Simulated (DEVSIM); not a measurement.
System: Ru/ZrO2/p-GaSb capacitor, at 300 K.

| layer (left to right) | material | thickness (nm) | Na (cm⁻³) |
|---|---|---|---|
| 1 | ZrO2 | 10.0 | - |
| 2 | GaSb | 1700 | 1.3e17 |

Metal gate on the left, work function 4.7 eV. Fixed charge at the semiconductor interface 7.2e11 cm⁻² (in units of +e); no interface traps.

This is a model device: material constants are rounded textbook-type values typed into the input, and sizes, dopings and lifetimes were drawn at random. Values at 300 K.

```csv
parameter,ZrO2,GaSb
gap (eV),5.7,0.726
affinity (eV),2.6,4.06
permittivity,25,15.7
Nc (cm⁻³),-,2.1e17
Nv (cm⁻³),-,1.8e19
```

Simulated with DEVSIM: 1D Poisson equation in equilibrium, Boltzmann statistics, complete ionisation; no quantum confinement or tunnelling. Metal contacts follow the ideal Schottky-Mott rule: no Fermi-level pinning, no interface dipoles.

Q: Tabulate band edges, carrier densities and field at 0.35 V on the gate.

A: Energies count from the Fermi level of the right contact; mesh points crowd at the junctions.

```tsv
x (μm)	Ec (eV)	Ev (eV)	n (cm⁻³)	p (cm⁻³)	field (V/cm)
0.000	1.750	-3.950	< 1e2	< 1e2	5200
0.001170	1.751	-3.949	< 1e2	< 1e2	5200
0.003238	1.752	-3.948	< 1e2	< 1e2	5200
0.006356	1.753	-3.947	< 1e2	< 1e2	5200
0.009084	1.755	-3.945	< 1e2	< 1e2	5200
0.01012	0.296	-0.430	2.2e12	1.1e12	91000
0.01155	0.309	-0.417	1.3e12	1.8e12	89000
0.01607	0.348	-0.378	3.0e11	8.0e12	82000
0.02406	0.409	-0.317	2.9e10	8.4e13	70000
0.04090	0.506	-0.220	6.8e8	3.6e15	45000
0.07636	0.588	-0.138	2.8e7	8.7e16	7500
0.1890	0.599	-0.127	1.9e7	1.3e17	≈ 0
0.3884	0.599	-0.127	1.9e7	1.3e17	≈ 0
0.8082	0.599	-0.127	1.9e7	1.3e17	≈ 0
1.370	0.599	-0.127	1.9e7	1.3e17	≈ 0
1.549	0.599	-0.127	1.9e7	1.3e17	≈ 0
1.634	0.599	-0.127	1.9e7	1.3e17	≈ 0
1.675	0.599	-0.127	1.9e7	1.3e17	≈ 0
1.698	0.599	-0.127	1.9e7	1.3e17	≈ 0
1.705	0.599	-0.127	1.9e7	1.3e17	≈ 0
1.708	0.599	-0.127	1.9e7	1.3e17	≈ 0
1.710	0.599	-0.127	1.9e7	1.3e17	≈ 0
```
